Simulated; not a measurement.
## Effect of uniaxial strain ε_zz = +2.00 % on Pb

The parent structure is Pb in the fcc (Cu type) structure (space group Fm-3m, No. 225; a = 5.040 Å; relaxed with 0.1 eV smearing). Axes: x, y, z lie along the cube axes.

It is then changed as follows: uniaxial strain ε_zz = +2.00 %, all other strain components held at zero, atoms relaxed at fixed cell.

The values are results of PBE, PAW, 420 eV (no spin-orbit coupling), not measurements. Settings: 23×23×23 k-points, 0.1 eV Fermi–Dirac smearing.

```tsv
quantity	base	changed	shift
volume per atom	32.01 Å³	32.65 Å³	+0.64 Å³
space group	Fm-3m (No. 225)	I4/mmm (No. 139)	–
shortest interatomic distance	3.564 Å	3.564 Å	0.000 Å
energy relative to the base (free energy F)	0 meV/atom	+1.8 meV/atom	+1.8 meV/atom
pressure (mean of the normal stresses, compression positive)	0.0 GPa	-0.7 GPa	-0.7 GPa
band gap	zero	zero	–
stress (xx, yy, zz, yz, xz, xy; compression positive)	–	(-0.7, -0.7, -0.9, 0.0, 0.0, 0.0) GPa	–
```

Cost of the whole job for the changed cell (relaxation, final SCF and bands): roughly 15 core-seconds.

Whether these cells are dynamically stable was not tested.
